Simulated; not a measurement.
Consider ZrSe2 in the CdI2 type structure (space group P-3m1, No. 164; a = 3.660 Å, c = 5.841 Å; layered, stacked along the Cartesian z axis; relaxed with 0.1 eV smearing).

Computed with DFT with PBEsol-D3(BJ), PAW potentials and a 420 eV plane-wave cutoff, no spin-orbit coupling.

Before the change:

```
Quantity   Result
--------  -------
Pressure  0.0 GPa
```

One thing is altered: the cell is scaled by 1.0250 in all directions; the atoms relax in the strained cell.

Estimate the effect on the energy relative to the base.

The energy increases by 17 meV/atom.

What happens to the largest internal atomic displacement?

The largest internal atomic displacement amounts to 0.073 Å.

What happens to the pressure?

The pressure (mean of the normal stresses, compression positive) goes from zero to -2.9 GPa.

No phonon test of stability was made. The final runs are not spin-polarised.
